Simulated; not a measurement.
Starting structure for I on the 1x1 (111) surface of fcc Ni, ferromagnetic, one in a 1x1 cell, started at the site 'top Ni'.

```xyz
5
Lattice="2.4886 0.0000 0.0000 -1.2443 2.1552 0.0000 0.0000 0.0000 25.5000" Properties=species:S:1:pos:R:3 pbc="T T T"
Ni     0.0000     1.4368     9.7295
Ni     1.2443     0.7184    11.7361
Ni     0.0000     0.0000    13.7639
Ni     0.0000     1.4368    15.7705
I      0.0000     1.4368    18.4705
```

Computed with PBE (plane waves to 420 eV, PAW).

Set-up: 5 atoms, 6.0 Å thick at the start under the adsorbate (thin: gaps and levels are the slab's own); mesh 14x14x1; 0.1 eV smearing; dipole correction on; 2 atoms held, the rest relaxed; held to the start's symmetry, so lower structures may exist; spin-polarised, no spin-orbit, no U, no dispersion correction. Held atoms (counted from 1): 1, 2.

**Question.** Which atoms move most when this structure relaxes, how far, and what energy is gained?

**Answer.** the energy falls by 0.067 eV. The run ends with a moment of 2.5 μB a cell. At the end I sits 3.11 Å from the nearest Ni, too far for a normal Ni–I bond. With I atoms only 2.49 Å apart the layer is far too dense: it lies 5.8 eV per I atom above the clean slab and I2 molecules, so this coverage is hypothetical. In PBE it is, or lies within 0.03 eV of, the lowest of the starts that converged. Moves over a fifth of the largest (Å, atoms counted from 1):

```
atom    Δx    Δy    Δz
----  ----  ----  ----
I5    0.00  0.00  0.42
```

Path of the relaxation:

```csv
step,E − E_final (eV),largest force component (eV/Å)
1,0.067,0.387
2,0.021,0.175
3,0.001,0.036
5,0.000,0.011
```
